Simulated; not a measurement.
A calculation on HfSiO4 (I4₁/amd, No. 141, 12 atoms in the cell; start COD 9000852) returned lattice constant a 6.524 Å, lattice parameter c 5.923 Å, cohesive energy 8.23 eV/atom.

### Question
Which level of theory produced these numbers?
A. LDA
B. r²SCAN
C. PBE-D3(BJ)
D. r²SCAN+rVV10

### Answer
A, LDA

The others give: PBE-D3(BJ) 6.608 Å, 5.997 Å, 7.25 eV/atom; r²SCAN+rVV10 6.565 Å, 5.967 Å, 7.33 eV/atom; r²SCAN 6.582 Å, 5.972 Å, 7.19 eV/atom.

Unless a cell is named, each level is at its own relaxed cell (LDA 10.50, PBE-D3(BJ) 10.91, r²SCAN 10.78, r²SCAN+rVV10 10.72 Å³/atom).

Caveats: the relaxation could not lower the start's symmetry, so the cell can be a saddle point above a distorted one (PBE-D3(BJ), r²SCAN+rVV10, r²SCAN, LDA). The program's density-functional and Hartree–Fock values are scalar-relativistic unless marked +SOC, with PAW data made under PBE.
